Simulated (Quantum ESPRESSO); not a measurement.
A zone-centre phonon calculation of GaP (F-43m, 2 atoms in the cell) with Quantum ESPRESSO.

Computed with PBE, SSSP 1.1.2 efficiency (PBE) pseudopotentials (plane waves; Quantum ESPRESSO 7.5).

```
GaP
1.0
    0.00000     2.72581     2.72581
    2.72581     0.00000     2.72581
    2.72581     2.72581     0.00000
Ga P
1 1
Direct
  0.00000   0.00000   0.00000
  0.25000   0.25000   0.25000
```

Reference input (self-consistent single point, DFT, PBE, plane waves, SSSP 1.1.2 efficiency (PBE) pseudopotentials): ecutwfc = 70 Ry; ecutrho = 560 Ry; occupations = fixed; potentials = {Ga: Ga.pbe-dn-kjpaw_psl.1.0.0.UPF, P: P.pbe-n-rrkjus_psl.1.0.0.UPF}; K_POINTS = automatic 10 10 10 0 0 0; nbnd = 17; conv_thr = 1e-10 Ry. This run's input differs from it in these lines:

```diff
@@ -18,3 +18,3 @@
 &electrons
-   conv_thr = 1.0d-10,
+   conv_thr = 7.3e-06,
 /
```

Step 2 (ph.x):

```fortran
phonons at the zone centre
&inputph
   outdir = './work',
   tr2_ph = 1.0d-14,
   fildyn = 'dyn.G',
   epsil = .true.,
/
0.0 0.0 0.0
```

Step 3 (dynmat.x):

```fortran
&input
   fildyn = 'dyn.G',
   asr = 'simple',
/
```

Output, abridged:

Output of step 1:

```
     Self-consistent Calculation

     iteration #  1     ecut=    70.00 Ry     beta= 0.70

---- Real-time Memory Report at c_bands before calling an iterative solver
           242 MiB given to the printing process from OS
            78 MiB allocation reported by mallinfo(arena+hblkhd)
------------------

     Threshold (ethr) on eigenvalues was too large:
     Diagonalizing with lowered threshold

---- Real-time Memory Report at c_bands before calling an iterative solver
           277 MiB given to the printing process from OS
            93 MiB allocation reported by mallinfo(arena+hblkhd)
------------------

   [... lines left out ...]

---- Real-time Memory Report at c_bands before calling an iterative solver
           293 MiB given to the printing process from OS
           110 MiB allocation reported by mallinfo(arena+hblkhd)
------------------

     total energy              =    -292.03373698 Ry
     estimated scf accuracy    <       0.00001800 Ry

     iteration #  8     ecut=    70.00 Ry     beta= 0.70

---- Real-time Memory Report at c_bands before calling an iterative solver
           296 MiB given to the printing process from OS
           111 MiB allocation reported by mallinfo(arena+hblkhd)
------------------
     End of self-consistent calculation

     highest occupied, lowest unoccupied level (ev):     7.0774    8.6841

!    total energy              =    -292.03373817 Ry
     estimated scf accuracy    <       0.00000039 Ry

      -> PAW hartree energy AE =     143.65958262 Ry
      -> PAW hartree energy PS =    -141.94017069 Ry
      -> PAW xc energy AE      =    -150.99272287 Ry
      -> PAW xc energy PS      =      37.92930695 Ry
      -> total E_H with PAW    =      74.98159790 Ry
      -> total E_XC with PAW   =    -155.67393060 Ry

     convergence has been achieved in   8 iterations

     Forces acting on atoms (cartesian axes, Ry/au):

     atom    1 type  1   force =     0.00000000    0.00000000    0.00000000
     atom    2 type  2   force =     0.00000000    0.00000000    0.00000000

     Total force =     0.000000     Total SCF correction =     0.000000

          total   stress  (Ry/bohr**3)                   (kbar)     P=       23.49
   0.00015970   0.00000000  -0.00000000           23.49        0.00       -0.00
   0.00000000   0.00015970  -0.00000000            0.00       23.49       -0.00
  -0.00000000  -0.00000000   0.00015970           -0.00       -0.00       23.49

   JOB DONE.
```

Output of step 2:

```
     Reading xml data from directory:

     ./work/pwscf.save/
     file Ga.pbe-dn-kjpaw_psl.1.0.0.UPF: wavefunction(s)  4S renormalized

     G-vector sticks info
     --------------------
     sticks:   dense  smooth     PW     G-vecs:    dense   smooth      PW
     Sum        2053    1027    313                61239    21595    3527

     Reading collected, re-writing distributed wavefunctions in ./work/

     Number and degeneracy of irreps per q-point
       N         xq(1)         xq(2)         xq(3)   N irreps
       1   0.000000000   0.000000000   0.000000000       2
        3   3

     Calculation of q =    0.0000000   0.0000000   0.0000000

     phonons at the zone centre

     bravais-lattice index     =            0
     lattice parameter (alat)  =       7.2847  a.u.
   [... lines left out ...]
     Pseudo is Ultrasoft + core correction, Zval =  5.0
     Using radial grid of 1147 points,  6 beta functions with:
     Q(r) pseudized with 0 coefficients

     Mode symmetry, T_d (-43m)  point group:

     Electric field:
     Dielectric constant
     Born effective charges as d Force / d E

     Atomic displacements:
     There are    2 irreducible representations

     Representation     1      3 modes -  To be done

     Representation     2      3 modes -  To be done

     Alpha used in Ewald sum =   2.8000
     Electric Fields Calculation

      iter #   1   av.it.:   7.6
      thresh= 1.000E-02 alpha_mix =  0.700 |ddv_scf|^2 =  6.213E-08

      iter #   2   av.it.:  17.9
      thresh= 2.493E-05 alpha_mix =  0.700 |ddv_scf|^2 =  5.517E-09

   [... 5 blocks of this kind left out ...]

      iter #   8   av.it.:  25.2
      thresh= 2.433E-08 alpha_mix =  0.700 |ddv_scf|^2 =  3.315E-16

     End of electric fields calculation
          Dielectric constant in cartesian axis

          (      10.633306476      -0.000000000       0.000000000 )
          (       0.000000000      10.633306476       0.000000000 )
          (       0.000000000       0.000000000      10.633306476 )

          Effective charges (d Force / dE) in cartesian axis without acoustic sum rule applied (asr)

           atom    1  Ga    Mean Z*:        2.15836
      Ex  (        2.15836        0.00000       -0.00000 )
      Ey  (        0.00000        2.15836       -0.00000 )
      Ez  (        0.00000        0.00000        2.15836 )
           atom    2  P     Mean Z*:       -2.18336
      Ex  (       -2.18336        0.00000        0.00000 )
      Ey  (        0.00000       -2.18336       -0.00000 )
      Ez  (        0.00000       -0.00000       -2.18336 )

          Effective charges Sum: Mean:       -0.02500
   [... lines left out ...]
     freq (    3) =      -0.767559 [THz] =     -25.603015 [cm-1]
     freq (    4) =      10.720458 [THz] =     357.595976 [cm-1]
     freq (    5) =      10.720458 [THz] =     357.595976 [cm-1]
     freq (    6) =      10.720458 [THz] =     357.595976 [cm-1]
 **************************************************************************

     Mode symmetry, T_d (-43m)  point group:

     freq (   1-   3) =        -25.6  [cm-1]   --> T_2  G_15 P_4   I+R
     freq (   4-   6) =        357.6  [cm-1]   --> T_2  G_15 P_4   I+R
   JOB DONE.
```

Output of step 3:

```
     diagonalizing the dynamical matrix ...

 q =      0.00000000     0.00000000     0.00000000
 **************************************************************************
     freq (    1) =      -0.000000 [THz] =      -0.000000 [cm-1]
 ( -0.000285   0.000000    -0.675856   0.000000     0.207890  -0.000000   )
 ( -0.000285   0.000000    -0.675856   0.000000     0.207890  -0.000000   )
     freq (    2) =       0.000000 [THz] =       0.000002 [cm-1]
 ( -0.707107   0.000000     0.000273   0.000000    -0.000084   0.000000   )
 ( -0.707107   0.000000     0.000273   0.000000    -0.000084   0.000000   )
     freq (    3) =       0.000000 [THz] =       0.000005 [cm-1]
 (  0.000000   0.000000     0.207890   0.000000     0.675856  -0.000000   )
 (  0.000000   0.000000     0.207890  -0.000000     0.675856   0.000000   )
     freq (    4) =      10.735805 [THz] =     358.107914 [cm-1]
 (  0.405983   0.000000    -0.000000   0.000000     0.000000   0.000000   )
 ( -0.913881   0.000000    -0.000000   0.000000     0.000000   0.000000   )
     freq
     Polarizability (A^3 units)
     multiply by 0.237468 for Clausius-Mossotti correction
        31.051477    0.000000    0.000000
        -0.000000   31.051477    0.000000
         0.000000    0.000000   31.051477

     IR activities are in (D/A)^2/amu units

# mode   [cm-1]    [THz]      IR
    1     -0.00   -0.0000    0.0000
    2      0.00    0.0000    0.0000
    3      0.00    0.0000    0.0000
    4    358.11   10.7358    5.0696
    5    358.11   10.7358    5.0696
    6    358.11   10.7358    5.0696

   JOB DONE.
```

The run converged in 8 iterations. 

Summary of the result:
```
Property                                                                                                   Value
----------------------------------------------------------------------------------------  ----------------------
Free energy E − TS                                                                                 -3973.3214 eV
Top of the valence band (on the code's own zero)                                                         7.08 eV
Gap on the k-point mesh                                                                                  1.61 eV
Pressure                                                                                                2.35 GPa
Zone-centre frequencies (cm⁻¹; negative means imaginary)                                  0, 0, 0, 358, 358, 358
ε∞ at this k-point mesh, which may be far from converged in small-gap cells (xx, yy, zz)        10.6, 10.6, 10.6
Born charges at this mesh (mean of the diagonal, e)                                             Ga 2.17, P -2.17
```

The starting cell comes from a database of computed structures (which also holds hypothetical and non-ambient phases and stackings), without a prior relaxation at this level. The frequencies listed for the zone centre hold no LO-TO term.
